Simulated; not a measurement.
# A computed series for SrO: response to strain

The parent structure is SrO in the rock salt structure (space group Fm-3m, No. 225).

```yaml
crystal:
  lattice:
    - [0.00000, 2.56121, 2.56121]
    - [2.56121, 0.00000, 2.56121]
    - [2.56121, 2.56121, 0.00000]
  atoms:
    - { symbol: Sr, position: [0.00000, 0.00000, 0.00000] }
    - { symbol: O, position: [0.50000, 0.50000, 0.50000] }
```

Cartesian axes are those of the cell as printed.

Strains are applied to the cell and any free atomic positions relax; under biaxial strain the out-of-plane vector relaxes too.

Method: PBEsol (PAW, without spin-orbit coupling).

```tsv
biaxial strain, plane normal [001], relaxed out of plane (%)	band gap (eV)
0	3.20
0.5	3.16
1	3.13
1.5	?
2	3.07
3	3.01
```

Task: Fit E_g = E₀ + Dε (ε in %) to the rows shown and predict the withheld row.

Result: Least squares on the printed values gives E₀ = 3.19 eV, D = -62.2 meV per % of strain (largest residual 0.01 eV); this predicts 3.10 eV, and the run gives 3.10 eV, in agreement.

Semilocal Kohn–Sham gaps tend to fall short of experiment. No phonon test of stability was made.
